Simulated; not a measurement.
Ge on the Si site (broken-bond start) in metastable alpha cristobalite: one set of geometries, relaxed with PBE, evaluated (PAW, plane waves to 420 eV, 500 eV under r2SCAN) with PBE, r2SCAN.

Set-up: 96-site cell; 2×2×2 shifted k-points; start: the Si site; started 0.95 Å off site, one bond broken; charged states image-corrected; finite-size errors of tenths of an eV; flagged in the runs: a host whose relaxation on this sampling wasn't shown to rest, a strain field that reaches the edge of the cell.

```csv
quantity,PBE,r2SCAN
host gap (eV),5.51,…
ε(0/−1) above the VBM (eV),5.30,…
"neutral formation energy against germanium, silicon (eV)",3.71,…
largest moment on one atom at charge −1 (μB),0.16,…
```

### Question
Given the lower rungs, what does r2SCAN give?

### Answer

- host gap (eV), r2SCAN: 6.14
- ε(0/−1) above the VBM (eV), r2SCAN: 5.96
- neutral formation energy against germanium, silicon (eV), r2SCAN: 3.92
- largest moment on one atom at charge −1 (μB), r2SCAN: 0.17

The program is a quantum-chemistry and plane-wave code.
